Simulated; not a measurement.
A user runs the unnamed code on HfSi2 (Cmcm, 6 atoms in the cell) and asks whether the run is sound. The aim is a self-consistent single point with DFT, PBE, plane waves, default PAW files.

Cell that was meant: a = 7.3496 Å, b = 7.3496 Å, c = 3.5658 Å, α = 90.00°, β = 90.00°, γ = 151.94°.

Part of the input:

Unnamed-code input:
```yaml
    - { symbol: Si, position_ang: [1.781999, -3.562169, 2.674340] }
    - { symbol: Si, position_ang: [1.781999, 0.753390, 2.674340] }
    - { symbol: Si, position_ang: [1.781999, -0.753390, 0.891447] }
basis:
  ecutwfc: 170.0
kpoints:
  mp_grid:
    grid: [11, 11, 11]
```

The program printed (abridged):

```
   [... lines left out ...]
Symmetry: 8 space group operations
Space group: Cmcm (ITA 63), of the structure as read, at distance tolerance 4.5e-5 Å
k-points: 216 of 1331
Initial density: superposition of atomic densities (neutral atoms: chi_scale 0, normalization atom), corrected by the library's trained network
Initial wavefunctions: pseudopotential atomic-orbital guess
Eigensolver: davidson
Functional: x = pbe(κ = 0.804, μ = 0.2195149727645171), c = pbe(β = 0.06672455060314922)
SCF iter   1: F=—  HF=-33964.506457 eV  |F-HF|=—  |Δ(HF+E_count)|=         —  Δρ=8.48e-2  dr2=3.63e0  ethr=1.77e-3  ⟨swp⟩=5.6  Hψ=31000  notcnv=0
all-band conjugate gradients solve this SCF's bands
preconditioner: auto → Kerker (q_TF=auto, 2.601 Å⁻¹)
SCF iter   2: F=—  HF=-33957.635377 eV  |F-HF|=—  |Δ(HF+E_count)|=    6.87e0  Δρ=2.90e-2  dr2=3.65e-1  ethr=1.77e-3  ⟨swp⟩=2.0  Hψ=19188  notcnv=0  defer=250
   [... lines left out ...]
SCF iter   6: F=—  HF=-33956.748984 eV  |F-HF|=—  |Δ(HF+E_count)|=   3.88e-5  Δρ=6.98e-5  dr2=7.46e-6  ethr=1.26e-7  ⟨swp⟩=2.0  Hψ=16214  notcnv=0  defer=252
SCF iter   7: F=—  HF=-33956.748983 eV  |F-HF|=—  |Δ(HF+E_count)|=   1.27e-6  Δρ=1.44e-5  dr2=5.20e-7  ethr=1.10e-8  ⟨swp⟩=2.2  Hψ=11678  notcnv=0  defer=252
SCF iter   8: F=-33956.748983 eV  HF=-33956.748983 eV  |F-HF|=1.86e-8  |Δ(HF+E_count)|=   7.90e-8  Δρ=3.34e-6  dr2=2.81e-8  ethr=1.47e-10  ⟨swp⟩=9.0  Hψ=32724  notcnv=0
SCF 1 converged in 8 iterations: F = -33956.748983 eV  dr2 = 2.81e-8
Free energy (F): -33956.748983 eV
Internal energy: -33956.703878 eV  (E = F + TS)
E sigma→0 (E₀):  -33956.726430 eV
Entropy (-TS):   -0.045105 eV (-7.518 meV/atom)
Fermi energy:    16.878113 eV
--- Forces (eV/Å), atoms counted from 1 ---
  atom   1  Hf     0.00000000    -0.78240086     0.00000000
  atom   2  Hf     0.00000000     0.78240086     0.00000000
  atom   3  Si     0.00000000     0.02359516     0.00000000
  atom   4  Si     0.00000000    -0.02359516     0.00000000
  atom   5  Si     0.00000000     0.57586744     0.00000000
  atom   6  Si     0.00000000    -0.57586744     0.00000000
--- Stress (GPa, compression-positive) ---
        5.293039       0.000000       0.000000
        0.000000       7.386233       0.000000
        0.000000       0.000000       9.226250
  P = ⅓ Tr σ = 7.3018 GPa (73.018 kbar)
  The stress holds the Pulay correction. Without it, at fixed plane waves, as pw.x and ABINIT print it: P = -215.9496 GPa
```

Problem. Can these results be used? Check the input.

Solution. The run is not sound. The fault is a basis or grid far too coarse for these potentials. The error of an incomplete plane-wave basis or grid does not cancel at such settings. To fix it, restore the cutoff that the potentials need and check convergence. The run converged in 8 iterations without an error; against the sound input the free energy goes up by 5.38 eV/atom, the pressure goes from 13.38 to 7.30 GPa and the largest force goes from 0.408 to 0.782 eV/Å. At a fixed set of plane waves, without the program's Pulay estimate, the pressure is -215.95 GPa against 13.34 GPa.

The sound input it was made from differs as follows (other fixes are possible):
```diff
-basis:
-  ecutwfc: 170.0
```

With that input, the run converged in 8 iterations: free energy E − TS (on the zero of these files) -33989.0529 eV; Fermi level (on the code's own zero) 16.92 eV; pressure 13.38 GPa; largest force (vector length) 0.408 eV/Å (DFT, PBE, plane waves, default PAW files).

On the sound input: the starting cell comes from a database of computed structures (which also holds hypothetical and non-ambient phases and stackings), without a prior relaxation at this level. Its lattice was rescaled by a random factor within 2.5 % of one. With a pressure of about 13 GPa the cell is away from its equilibrium volume at this level. The unnamed code's pressure includes its estimate of the finite-basis (Pulay) stress.
